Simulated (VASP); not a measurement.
**GaP: transverse stress against strain**

GaP (zinc blende, F-43m, 20.808 Å³/atom and stress up to 0.18 GPa in the relaxed cell, cube axes along x, y and z) under an equal strain ε along x and y, with z held. PBE in VASP (plane waves, PAW), 480 eV, 10×10×10 Γ-centred mesh, Gaussian smearing 0.05 eV; ions are relaxed, or left where forces stay under 0.02 eV/Å, within the symmetry of each cell. Stress is positive for a compressed cell.

Here s stands for strain and y for stress zz.

| strain (%) | stress zz (GPa) |
|---|---|
| -3.00 | ? |
| -1.50 | 1.91 |
| -1.00 | 1.30 |
| -0.50 | 0.72 |
| 0.00 | 0.18 |
| 0.50 | -0.34 |
| 1.00 | -0.82 |
| 1.50 | -1.28 |

### Question
Using a straight line, estimate the missing y at s = -3.00 from the other rows, showing the fit.

### Answer
Means: s 0, y 0.239. About the means, the sum of products is -7.4350 and the sum of squares of s is 7.0000; the slope is their ratio. Least squares gives y = 0.239 - 1.0621·s. Residuals (row less fit): 0.078, -0.001, -0.050, -0.059, -0.048, 0.003, 0.074; standard error 0.063 (degrees of freedom: 5). The slope gives the elastic constant 2C12 = 106 ± 2 GPa (± standard error of the fit, which holds the terms cut off). At the withheld row, y = 0.239 - 1.0621 × (-3.0) = 3.425 GPa. The calculation gives 3.96 GPa, 0.535 GPa above the prediction (10.2 % of the range of y in the table). The row lies outside the fitted rows, so this is an extrapolation. From the scatter of the fitted rows alone, a prediction at this place has a standard error of 0.098 GPa, so the miss is 5.5 times that.

A polynomial of degree 2 through the 12 other runs of the series gives 3.93 there, so most of the miss is curvature that the fit leaves out. Rows are the converged runs of the series near zero and its far end, less any whose ions stayed unrelaxed beside relaxed ones; series whose fitted rows scatter by over a few per cent of the range, as at a crossing or softening among them, aren't shown in this form. Most that stay on the fit to the last digits aren't either.
